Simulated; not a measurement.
Take BN (space group P6_3/mmc, No. 194; a = 2.5005 Å, c = 6.4117 Å; layered, stacked along the Cartesian z axis) as the base. Axes: x lies along a and z along c of the hexagonal cell.

Method: PBEsol-D3(BJ), no spin-orbit coupling.

Strains are applied to the cell and any free atomic positions relax; under biaxial strain the out-of-plane vector relaxes too.

One change was made to it. Results:

```tsv
quantity	base	after
gap character	indirect, k = (0.267, 1/3, 0) in the run's primitive reciprocal basis → M	indirect, same k-point as in the base → M
smallest direct gap	4.49 eV	4.44 eV
```

Q: What was done to the base?
A) biaxial strain +0.60 %, plane normal [001], relaxed out of plane
B) biaxial strain +2.40 %, plane normal [001], relaxed out of plane
C) biaxial strain +1.80 %, plane normal [001], relaxed out of plane

A: A, biaxial strain +0.60 %, plane normal [001], relaxed out of plane. The size of the fall in the direct gap tells them apart. For comparison, the smallest direct gap in the other runs: biaxial strain +2.40 % gives 4.30 eV; biaxial strain +1.80 % gives 4.35 eV.

Whether these cells are dynamically stable was not tested.
